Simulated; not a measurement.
## BaH2, pressure series

Start from BaH₂ (space group P-3m1, No. 164; a = 3.864 Å, c = 3.239 Å).

Cell and atoms are relaxed at each pressure.

Calculations: unnamed code, PBEsol-D3(BJ), PAW, cutoff 420 eV, without spin-orbit coupling.

Two rows of this table had their results exchanged by mistake.

| pressure | volume per atom (Å³) | shortest distance (Å) | band gap |
|---|---|---|---|
| P = −2 GPa | 13.66 | 2.239 | zero |
| P = −1 GPa | 14.50 | 2.311 | 0.06 eV |
| P = 0.3 GPa | 13.83 | 2.252 | zero |
| P = 0.7 GPa | 15.25 | 2.380 | 0.30 eV |
| P = 1.5 GPa | 13.36 | 2.215 | zero |
| P = 3 GPa | 12.84 | 2.171 | zero |
| P = 5 GPa | 12.34 | 2.135 | zero |
| P = 7.5 GPa | 11.88 | 2.103 | zero |
| P = 10 GPa | 11.48 | 2.074 | zero |

**Question.** Which two?

**Answer.** The rows for P = −2 GPa and P = 0.7 GPa: the volume has to fall steadily with pressure, so 15.25 Å³ belongs to P = −2 GPa and 13.66 Å³ to P = 0.7 GPa.

No symmetry-breaking start was tried, so stability is untested. Along this pressure series the puckered hydrogen layers flatten steadily; they are flat from P = 5 GPa on, where the space group is P6/mmm instead of P-3m1. BaH2 in this structure type is a model phase that may not exist. A zero or small gap at this level can be the functional's error rather than a property of the material.
